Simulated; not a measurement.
Input and output of a self-consistent single point for GaN (Fm-3m, 2 atoms in the cell) (unnamed code).

Computed with PBEsol, default PAW files made with PBE (plane waves; the unnamed code).

The change in words: lattice scaled by 0.98. Reference geometry:
```xyz
2
Lattice="0.0000 2.1416 2.1416 2.1416 0.0000 2.1416 2.1416 2.1416 0.0000" Properties=species:S:1:pos:R:3 pbc="T T T"
Ga     0.0000     0.0000     0.0000
N      2.1416     2.1416     2.1416
```

Reference input (self-consistent single point, DFT, PBEsol, plane waves, default PAW files made with PBE): basis.ecutwfc = 30.9 Ry; kpoints.mp_grid.grid = 10 10 10; hamiltonian.xc = pbesol; hamiltonian.pseudopotentials = {kind: paw} (the program's default PAW files); scf.occupations.method = fermi_dirac; scf.occupations.width = 0.0007 Ry. This run's input differs from it in these lines:

```diff
@@ -2,5 +2,5 @@
   lattice:
-    - [0.00000000, 2.14164100, 2.14164100]
-    - [2.14164100, 0.00000000, 2.14164100]
-    - [2.14164100, 2.14164100, 0.00000000]
+    - [0.00000000, 2.09880800, 2.09880800]
+    - [2.09880800, 0.00000000, 2.09880800]
+    - [2.09880800, 2.09880800, 0.00000000]
   atoms:
```

The program printed (abridged):

```
SCF iter   1: F=—  HF=-4121.997420 eV  |F-HF|=—  |Δ(HF+E_count)|=         —  Δρ=1.37e-2  dr2=3.28e-2  ethr=1.77e-3  ⟨swp⟩=4.7  Hψ=3257  notcnv=0
all-band conjugate gradients solve this SCF's bands
preconditioner: auto → none
SCF iter   2: F=—  HF=-4121.988677 eV  |F-HF|=—  |Δ(HF+E_count)|=   8.74e-3  Δρ=5.01e-3  dr2=5.00e-3  ethr=1.82e-4  ⟨swp⟩=2.0  Hψ=1174  notcnv=0
SCF iter   3: F=—  HF=-4121.987349 eV  |F-HF|=—  |Δ(HF+E_count)|=   1.33e-3  Δρ=1.14e-3  dr2=9.65e-5  ethr=2.78e-5  ⟨swp⟩=2.1  Hψ=963  notcnv=0
SCF iter   4: F=—  HF=-4121.987258 eV  |F-HF|=—  |Δ(HF+E_count)|=   9.13e-5  Δρ=3.67e-4  dr2=8.95e-6  ethr=5.36e-7  ⟨swp⟩=2.0  Hψ=1163  notcnv=0
iter 5 did not close the SCF: its close was put off for the readings that it lacked (scf_convergence_deferred on its scf_iter line)
SCF iter   5: F=-4121.987255 eV  HF=-4121.987255 eV  |F-HF|=1.49e-8  |Δ(HF+E_count)|=   2.57e-6  Δρ=2.79e-5  dr2=8.09e-8  ethr=4.97e-8  ⟨swp⟩=2.0  Hψ=983  notcnv=0
SCF iter   6: F=-4121.987255 eV  HF=-4121.987255 eV  |F-HF|=3.30e-10  |Δ(HF+E_count)|=   1.48e-8  Δρ=3.98e-6  dr2=1.00e-9  ethr=4.49e-10  ⟨swp⟩=2.7  Hψ=2096  notcnv=0
SCF 1 converged in 6 iterations: F = -4121.987255 eV  dr2 = 1.00e-9
Free energy (F): -4121.987255 eV
Internal energy: -4121.987255 eV  (E = F + TS)
E sigma→0 (E₀):  -4121.987255 eV
Fermi energy:    13.739863 eV
--- Forces (eV/Å), atoms counted from 1 ---
  atom   1  Ga    -0.00000000     0.00000000     0.00000000
  atom   2  N      0.00000000    -0.00000000     0.00000000
--- Stress (GPa, compression-positive) ---
        3.744389       0.000000       0.000000
        0.000000       3.744389      -0.000000
       -0.000000      -0.000000       3.744389
  P = ⅓ Tr σ = 3.7444 GPa (37.444 kbar)
  The stress holds the Pulay correction. Without it, at fixed plane waves, as pw.x and ABINIT print it: P = 3.0941 GPa
```

The run converged in 6 iterations. Against the reference run the free energy falls by 11.6 meV/atom, the pressure goes from -9.43 to 3.74 GPa and the gap on the mesh goes from 0.304 to 0.679 eV.

The starting cell comes from a database of computed structures (which also holds hypothetical and non-ambient phases and stackings), without a prior relaxation at this level. Its lattice was rescaled by up to half a per cent. For this run, on top of that: lattice scaled by 0.98. With a pressure of about 4 GPa the cell is away from its equilibrium volume at this level. The unnamed code's pressure includes its estimate of the finite-basis (Pulay) stress. Without the estimate this run gives 3.09 GPa.

Keys are those of the unnamed code.
